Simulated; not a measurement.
Most stable of the computed structures of the (111)B surface of zinc-blende ZnS (S plane on top) against the chemical potentials. Δμ(H) counts from half an H2 molecule at 0 K; Δμ(Zn) runs from -1.65 eV (S-rich) to 0 (Zn-rich), a span set by the bulk's formation energy. Candidates: 2x2 Zn adatom at H3; relaxed from the ideal S-terminated 1x1; 2x2 with 3 H on 4 top atoms [spin start, no net moment]; 2x2 S adatom at H3 (2 S–S bonds broke); SH on every top atom (2 S–S bonds broke; like top atoms buckled by 0.5 Å); H on every top atom (like top atoms buckled by 0.5 Å); 2x2 with 1 H on 4 top atoms [spin start, no net moment]; 2x2 Zn adatom at T4 (3 S–Zn bonds formed); 2x2 S adatom at T1 [spin, 1.8 μB a cell]; Zn trimer, 2x2 (2 S–Zn bonds formed; like top atoms buckled by 0.9 Å); 2x2 with 2 H on 4 top atoms; 2x2 S vacancy. Reservoirs: Zn: hcp Zn, S: ⅛ S8(g). These are constructed structures in small cells; real faces may alloy, dewet or reconstruct in larger ones, and not all known structures of the face are among them. Slabs of about 13 Å with all that they carry, Fermi-Dirac smearing of 0.025 eV. Bottom of the slabs: H caps. Relaxed from the named starts with such symmetry as they have, on meshes of like density; energies extrapolated to zero smearing; no spin-orbit coupling, no U. Spin-polarised runs, if any, are marked in brackets, and their order is one that fits the cell; the others ran without spin.

Calculation: PBE (plane waves to 420 eV, PAW).

```
Δμ(H) (eV)            Δμ(Zn) = -1.65 eV            Δμ(Zn) = -1.24 eV            Δμ(Zn) = -0.83 eV            Δμ(Zn) = -0.41 eV             Δμ(Zn) = 0.00 eV
----------  ---------------------------  ---------------------------  ---------------------------  ---------------------------  ---------------------------
-2.0                      2x2 S vacancy                2x2 S vacancy                2x2 S vacancy                2x2 S vacancy                2x2 S vacancy
-1.5                      2x2 S vacancy                2x2 S vacancy                2x2 S vacancy                2x2 S vacancy                2x2 S vacancy
-1.0                      2x2 S vacancy                2x2 S vacancy                2x2 S vacancy                2x2 S vacancy                2x2 S vacancy
-0.5        2x2 with 2 H on 4 top atoms  2x2 with 2 H on 4 top atoms  2x2 with 2 H on 4 top atoms                2x2 S vacancy                2x2 S vacancy
0.0         2x2 with 2 H on 4 top atoms  2x2 with 2 H on 4 top atoms  2x2 with 2 H on 4 top atoms  2x2 with 2 H on 4 top atoms  2x2 with 2 H on 4 top atoms
```
